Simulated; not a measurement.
# NaI: band gap against strain

NaI (rock salt, Fm-3m, 34.775 Å³/atom at rest, cube axes along x, y and z) under a strain ε along a cube axis (axis z), the other axes held. PBE in a plane-wave DFT program (PAW, default set), 420 eV, 9×9×9 Γ-centred mesh, Fermi-Dirac smearing 0.05 eV; ions are relaxed within the symmetry of each cell. Gaps are the smallest over the k-mesh and a band path, without spin-orbit coupling; in all rows the valence edge lies at Γ and the conduction edge at Γ.

Here s stands for strain and Eg for gap.

| strain (%) | gap (eV) |
|---|---|
| 0.00 | 3.578 |
| 0.50 | 3.561 |
| 1.00 | 3.545 |
| 1.50 | 3.529 |
| 3.00 | ? |

Problem. Using a straight line, estimate the missing Eg at s = 3.00 from the other rows, showing the fit.

Solution. Means: s 0.75000, Eg 3.5532. About the means, the sum of products is -0.040750 and the sum of squares of s is 1.2500; the slope is their ratio. Least squares gives Eg = 3.5777 - 0.03260·s. Residuals (row less fit): 0.0003, -0.0004, -0.0001, 0.0002; standard error 0.0004 (degrees of freedom: 2). Over these rows the gap moves by -3.3 ± 0.03 eV per unit strain. At the withheld row, Eg = 3.5777 - 0.03260 × 3.0 = 3.4799 eV. The calculation gives 3.485 eV, 0.0051 eV above the prediction (5.5 % of the range of Eg in the table). The row lies outside the fitted rows, so this is an extrapolation. The fitted rows scatter only by rounding.

One order more, fitted to all 7 runs of the series, follows each within 0.001, so the miss is the next term of a smooth law. Spin-orbit coupling is left out, which can shift this property for NaI. Rows are the converged runs of the series near zero and its far end; series whose fitted rows scatter by over a few per cent of the range, as at a crossing or softening among them, aren't shown in this form. Most that stay on the fit to the last digits aren't either.
